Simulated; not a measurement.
# A computed series for BeTe: response to strain

The reference is BeTe in the zinc blende structure (space group F-43m, No. 216; a = 5.6635 Å). Axes: x, y, z lie along the cube axes.

Strains are applied to the cell and any free atomic positions relax.

Method: PBE (PAW; 420 eV plane waves; no spin-orbit coupling).

Candidates:
(a) tensor shear ε_xy = +2.00 %
(b) tensor shear ε_xy = +0.29 %
(c) tensor shear ε_xy = +1.71 %
(d) tensor shear ε_xy = +1.43 %
(e) tensor shear ε_xy = +0.86 %

Before the change:

- Band gap: 2.03 eV

Order them by band gap, lowest first.

(a) tensor shear ε_xy = +2.00 % (1.78 eV), (c) tensor shear ε_xy = +1.71 % (1.83 eV), (d) tensor shear ε_xy = +1.43 % (1.87 eV), (e) tensor shear ε_xy = +0.86 % (1.94 eV), (b) tensor shear ε_xy = +0.29 % (2.00 eV)

Spin-orbit coupling, missing from the scalar runs, can matter with Te. No phonon test of stability was made.
